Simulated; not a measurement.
End structure of H on the 1x1 (100) surface of rock-salt HfC (cut with top plane C + Hf), one in a 2x2 cell, started at the site 'bridge C-Hf (span 2.3 Å)':

```yaml
crystal:
  lattice:
    - [6.57789, 0.00000, 0.00000]
    - [0.00000, 6.57789, 0.00000]
    - [0.00000, 0.00000, 26.00000]
  atoms:
    - { symbol: C, position: [0.00000, 0.00000, 0.36554] }
    - { symbol: C, position: [0.00000, 0.50000, 0.36554] }
    - { symbol: C, position: [0.50000, 0.00000, 0.36554] }
    - { symbol: C, position: [0.50000, 0.50000, 0.36554] }
    - { symbol: Hf, position: [0.25000, 0.25000, 0.36923] }
    - { symbol: Hf, position: [0.25000, 0.75000, 0.36923] }
    - { symbol: Hf, position: [0.75000, 0.25000, 0.36923] }
    - { symbol: Hf, position: [0.75000, 0.75000, 0.36923] }
    - { symbol: C, position: [0.25000, 0.25000, 0.45506] }
    - { symbol: C, position: [0.25000, 0.75000, 0.45506] }
    - { symbol: C, position: [0.75000, 0.25000, 0.45506] }
    - { symbol: C, position: [0.75000, 0.75000, 0.45506] }
    - { symbol: Hf, position: [0.00000, 0.00000, 0.45608] }
    - { symbol: Hf, position: [0.00000, 0.50000, 0.45608] }
    - { symbol: Hf, position: [0.50000, 0.00000, 0.45608] }
    - { symbol: Hf, position: [0.50000, 0.50000, 0.45608] }
    - { symbol: C, position: [0.00041, 0.00041, 0.54539] }
    - { symbol: C, position: [0.00051, 0.49966, 0.54543] }
    - { symbol: C, position: [0.49966, 0.00051, 0.54543] }
    - { symbol: C, position: [0.49954, 0.49954, 0.54547] }
    - { symbol: Hf, position: [0.24990, 0.24990, 0.54400] }
    - { symbol: Hf, position: [0.25009, 0.74999, 0.54370] }
    - { symbol: Hf, position: [0.74999, 0.25009, 0.54370] }
    - { symbol: Hf, position: [0.75004, 0.75004, 0.54298] }
    - { symbol: C, position: [0.25061, 0.25061, 0.63643] }
    - { symbol: C, position: [0.25028, 0.75038, 0.63453] }
    - { symbol: C, position: [0.75038, 0.25028, 0.63453] }
    - { symbol: C, position: [0.75040, 0.75040, 0.63426] }
    - { symbol: Hf, position: [0.99599, 0.99599, 0.63007] }
    - { symbol: Hf, position: [0.99602, 0.50441, 0.63013] }
    - { symbol: Hf, position: [0.50441, 0.99602, 0.63013] }
    - { symbol: Hf, position: [0.50435, 0.50435, 0.63019] }
    - { symbol: H, position: [0.24184, 0.24184, 0.67968] }
```

Set-up: 33 atoms, 7.0 Å thick at the start under the adsorbate (thin: gaps and levels are the slab's own); mesh 4x4x1; 0.1 eV smearing; dipole correction on; 16 atoms held, the rest relaxed; start symmetry kept, larger cells not searched; no spin, no spin-orbit, no U, no dispersion correction. At the end it is bonded to one C atom alone (1.13 Å), with the nearest Hf 2.63 Å away. In PBE it is, or lies within 0.03 eV of, the lowest of the starts that converged.

A negative adsorption energy means that the adsorbate is more stable on the surface than in its reference.

Task: What change of the work function does PBE give?

Result: -0.63 eV

Task: What is the computed work function of the top face (PBE)?

Result: 3.35 eV

Task: Estimate the adsorption energy against ½ H2(g) that PBE returns for this input.

Result: -0.43 eV

Task: What change of the step from the bottom to the top vacuum level, against the clean slab does PBE give?

Result: -0.58 eV
